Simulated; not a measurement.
## A computed series for ZnCu2SnS4: response to strain

Base system: ZnCu$_{2}$SnS$_{4}$ (space group I-4, No. 82; a = 5.468 Å, c = 10.935 Å).

Strains are applied to the cell and any free atomic positions relax.

Level of theory: PBE (PAW, no spin-orbit coupling).

Notes on the quantities. energy relative to the base: free energy F.

| change | electron mass | band gap | energy relative to the base |
|---|---|---|---|
| base | – | zero | 0 meV/atom |
| isotropic strain −3.00 % | 0.072 mₑ along c, 0.077 mₑ across (at Γ) | 0.30 eV | +39 meV/atom |
| isotropic strain −2.25 % | 0.059 mₑ along c, 0.066 mₑ across (at Γ) | 0.23 eV | +22 meV/atom |
| isotropic strain −1.50 % | 0.046 mₑ along c, 0.055 mₑ across (at Γ) | 0.17 eV | +9.3 meV/atom |

Masses are band curvatures over ±0.01 Å⁻¹ around the edge. Stability against distortions was not tested. All final runs are without spin polarisation. Gaps under 0.05 eV, about the width of the smearing, are given as zero. The zero or small gap of ZnCu2SnS4 can change with the level of theory.
